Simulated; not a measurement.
Troubleshooting the program: a failed run on LaScO3 (Pnma, 20 atoms in the cell). The aim is a self-consistent single point with DFT, PBE, plane waves, PAW files.

Cell that was meant: a = 5.8186 Å, b = 8.1233 Å, c = 5.6998 Å, α = 90.00°, β = 90.00°, γ = 90.00°.

Part of the input:

Input:
```yaml
  pseudopotentials: { paw: { folder: ./paw }, kind: paw }
scf:
  occupations: { method: fermi_dirac, width: 0.0037 Ry }
  max_iter: 3
output:
  forces: true
  eigenvalues: true
```

The program printed (abridged):

```
SCF iter   1: F=—  HF=-40394.303296 eV  |F-HF|=—  |Δ(HF+E_count)|=         —  Δρ=4.77e-2  dr2=5.11e0  ethr=3.10e-3  ⟨swp⟩=6.8  Hψ=17241  notcnv=0
all-band conjugate gradients solve this SCF's bands
preconditioner: auto → Resta (q_TF=auto, 2.501 Å⁻¹)
SCF iter   2: F=—  HF=-40394.149304 eV  |F-HF|=—  |Δ(HF+E_count)|=   1.54e-1  Δρ=2.46e-2  dr2=1.77e0  ethr=3.10e-3  ⟨swp⟩=10.4  Hψ=15757  notcnv=0
SCF iter   3: F=—  HF=-40394.291228 eV  |F-HF|=—  |Δ(HF+E_count)|=   1.42e-1  Δρ=1.50e-2  dr2=4.35e-1  ethr=1.11e-3  ⟨swp⟩=10.8  Hψ=14335  notcnv=0
Error: did not converge after 3 iterations: dr2 = 4.35e-1 (threshold 1.00e-7), under the density mixer `msr1`, which `scf.mixing.algorithm: auto` chose by the deck's other keys (type `scf.mixing.algorithm: msr1` to keep it); raise `scf.max_iter`, which need not help a stalled SCF, or adjust the mixing (`scf.mixing`) or, under a smearing, its width (`scf.occupations.width`, in either direction: another width is another result); this SCF holds its density and magnetisation to the symmetry operations that it keeps, and cannot end on a state that breaks one of them: if the state sought breaks one, re-run with `crystal.symmetry.detect: false`, without `crystal.symmetry.time_reversal: [...]
```

Find the mistake and give the fix.

The fault is an iteration limit that is too low. The loop is cut before its threshold is met, so whatever is printed at the end is not self-consistent. To fix it, raise the limit, or leave it to the default. The run ended unconverged after 3 iterations.

An input that runs soundly differs in these lines (not the only fix; some lines may just follow from the change or write a value another way):
```diff
-  max_iter: 3
```

With that input, the run converged in 9 iterations: free energy E − TS (on the zero of these files) -40394.3818 eV; top of the valence band (on the code's own zero) 9.66 eV; gap on the k-point mesh 4.05 eV; pressure 0.75 GPa; largest force (vector length) 0.025 eV/Å (DFT, PBE, plane waves, PAW files).

On the sound input: the starting cell comes from a database of computed structures (which also holds hypothetical and non-ambient phases and stackings), without a prior relaxation at this level. Its lattice was rescaled by a random factor within 2.5 % of one. The program's pressure includes its estimate of the finite-basis (Pulay) stress. The shifted mesh does not hold Γ, so a gap read on it misses any band edge there.
